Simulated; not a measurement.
Data:

```yaml
crystal:
  lattice:
    - [0.00000, 2.85931, 2.85931]
    - [2.85931, 0.00000, 2.85931]
    - [2.85931, 2.85931, 0.00000]
  atoms:
    - { symbol: Cu, position: [0.75000, 0.75000, 0.75000] }
    - { symbol: Cu, position: [0.25000, 0.25000, 0.25000] }
    - { symbol: Se, position: [0.00000, 0.00000, 0.00000] }
```

Calculation: PBEsol with spin-orbit coupling, rigid bands (plane waves, PAW). Condition of this run: spin-orbit coupling switched on. How the cell was made: cell and atoms relaxed with PBEsol.

**Question.** Is this a good metal at this level?

**Answer.** No. No gap is resolved, and few carriers conduct, as in a semimetal or a zero-gap semiconductor. N(E_F) = 0.065 states/eV a cell at 300 K and the Drude plasma energy along the best axis is 0.45 eV, several times under that of a simple or noble metal.

Computed structure with no diffraction record at hand here (it may be known, metastable or hypothetical): Cu2Se (Fm-3m).
